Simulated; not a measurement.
```
CELL_PARAMETERS angstrom
      4.66329     0.00000     0.00000
      0.00000     6.58549     0.00000
      0.00000     0.00000    33.10884
ATOMIC_POSITIONS crystal
  Sn 0.00000 0.99606 0.00434
  Sn 0.50000 0.24564 0.99742
  Sn 0.50000 0.46707 0.07179
  Sn 0.00000 0.72026 0.07213
  Sn 0.00000 0.97268 0.14334
  Sn 0.50000 0.22592 0.14373
  Sn 0.50000 0.47218 0.21510
  Sn 0.00000 0.72555 0.21510
  Sn 0.00000 0.97268 0.28687
  Sn 0.50000 0.22592 0.28648
  Sn 0.50000 0.46707 0.35842
  Sn 0.00000 0.72026 0.35808
  Sn 0.00000 0.99606 0.42587
  Sn 0.50000 0.24564 0.43278
  Cd 0.50000 0.50724 0.49914
  Te 0.00000 0.76936 0.50155
  Cd 0.00000 0.02698 0.57302
  Te 0.50000 0.27742 0.57328
  Cd 0.50000 0.52196 0.64447
  Te 0.00000 0.77394 0.64361
  Cd 0.00000 0.02064 0.71510
  Te 0.50000 0.27263 0.71510
  Cd 0.50000 0.52196 0.78574
  Te 0.00000 0.77394 0.78660
  Cd 0.00000 0.02698 0.85719
  Te 0.50000 0.27742 0.85692
  Cd 0.50000 0.50724 0.93107
  Te 0.00000 0.76936 0.92866
```

Methods: PBE (plane waves to 420 eV, PAW); r2SCAN (plane waves to 500 eV, PAW); HSE06 (plane waves to 420 eV, PAW); HSE06 with spin-orbit coupling (plane waves to 420 eV, PAW). Geometries and values that name no level are of the first. Values not marked SOC have no spin–orbit coupling. Its k-point mesh 7×5×1, Fermi–Dirac width 0.01 eV. HSE06 ran on meshes of its own (4×3×1, 4×3×4); its edges and gaps are taken over the mesh and over extra points off it, mostly where PBE has its edges.

Q: This cell holds two materials in layers. Name them, and give its gap and band alignment.

A: A (110) superlattice of 7 layers of Sn and 7 of CdTe (both in the zinc blende type), in-plane lattice that of Sn strained by -1 %; the cell holds Sn14Cd7Te7; the substrate's cell, relaxed on its own mesh, departs from cubic by 0.1 %. Offsets are the edge of CdTe less that of Sn.
- strain of bulk Sn held on this lattice, in plane and along the normal = -0.95 and -1.09 %, then +0.93 %
- strain of bulk CdTe held on this lattice, in plane and along the normal = -0.34 and -0.48 %, then +0.40 %
- PBE gap of the superlattice over the mesh and listed points off it = closed, bands overlapping by 0.1 eV, a closing that PBE's small gaps can cause
- HSE06 gap of the superlattice over the mesh and listed points off it = under 0.05 eV
- r2SCAN gap of the superlattice over the mesh and listed points off it = under 0.05 eV
- HSE06+SOC gap of the superlattice over the mesh and listed points off it = 0.10 eV
- valence offset with the HSE06 line-up = -1.11 eV
- valence offset (HSE06+SOC) = -0.97 eV
